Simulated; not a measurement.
Consider VO₂ in the rutile structure (space group P4_2/mnm, No. 136; a = 4.540 Å, c = 2.830 Å; ferromagnetic). Axes: x, y, z lie along a, b, c of the conventional cell.

Level of theory: r2SCAN, PAW, 500 eV (scalar-relativistic without spin-orbit coupling).

Base values:

* **Pressure**: 0.0 GPa
* **Largest site moment**: 0.89 μB
* **Volume per atom**: 9.72 Å³
* **Band gap**: zero

It is then changed as follows: tensile biaxial strain of 3.92 % in the plane normal to [001], as in epitaxy on a mismatched substrate; the out-of-plane cell vector and the atoms relax.

Q: Estimate the effect on the pressure, largest site moment, volume per atom and band gap.

A: The pressure (mean of the normal stresses, compression positive) goes from zero to -9.8 GPa; the largest site moment is nearly the same (0.89 μB against 0.91 μB); the volume per atom increases by 0.584 Å³, from 9.72 Å³ to 10.31 Å³; the band gap remains zero.

The magnetic state is the one reached from the starting moments; the real material's order can differ, and small cells can't hold many antiferromagnetic ones. Without a gap, meshes like the base's 10×10×16 leave anisotropic stresses uncertain by several tenths of a GPa, and small strain energies with them. Whether these cells are dynamically stable was not tested. No Hubbard U is applied, and correlation can decide whether such a compound is a metal.
